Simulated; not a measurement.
This concerns the formation energy of Ta2GaC (P6₃/mmc) from the elements. Reaction: C (graphite) + Ga (Cmce) + 2 Ta (bcc) → Ta2GaC (P6₃/mmc). A negative value means that the right-hand side lies lower. The value is per atom of the solid.

Ta2GaC (P6₃/mmc), 8 atoms in the cell; this is a cell from a database of computed structures that this text hasn't matched to a measured one, k-point mesh 18×18×4 on the run's own vectors.
```yaml
crystal:
  lattice:
    - [3.09592, 0.00000, 0.00000]
    - [-1.54796, 2.68114, 0.00000]
    - [0.00000, 0.00000, 13.51947]
  atoms:
    - { symbol: Ta, position: [0.33333, 0.66667, 0.59100] }
    - { symbol: Ta, position: [0.66667, 0.33333, 0.40900] }
    - { symbol: Ta, position: [0.66667, 0.33333, 0.09100] }
    - { symbol: Ta, position: [0.33333, 0.66667, 0.90900] }
    - { symbol: Ga, position: [0.33333, 0.66667, 0.25000] }
    - { symbol: Ga, position: [0.66667, 0.33333, 0.75000] }
    - { symbol: C, position: [0.00000, 0.00000, 0.00000] }
    - { symbol: C, position: [0.00000, 0.00000, 0.50000] }
```

C (graphite, P6₃/mmc), 4 atoms in the cell, k-point mesh 18×18×6 on the run's own vectors. Conventional cell: a = b = 2.465 Å, c = 6.742 Å, α = β = 90.00°, γ = 120.00°.

Ga (Cmce), 4 atoms in the cell, k-point mesh 16×16×14 on the run's own vectors. Conventional cell: a = 4.512 Å, b = 7.630 Å, c = 4.507 Å, α = β = γ = 90.00°.

Ta (bcc, Im-3m), 1 atom in the cell, k-point mesh 26×26×26 on the run's own vectors. Conventional cell: a = b = c = 3.287 Å, α = β = γ = 90.00°.

Plane-wave PAW calculations with the program, its default PAW set, cutoff 420 eV. The structures are at rest with PBE+D3(BJ). Neutral cells; Fermi-Dirac smearing of at most 0.10 eV in the solids, energies taken to zero width. No zero-point or thermal terms. No structure search was made; lower ones may exist. Spin-orbit coupling is left out.

Question: What is the computed value (PBE+D3(BJ))?

Answer: -0.56 eV/atom, for C (graphite) + Ga (Cmce) + 2 Ta (bcc) → Ta2GaC (P6₃/mmc).
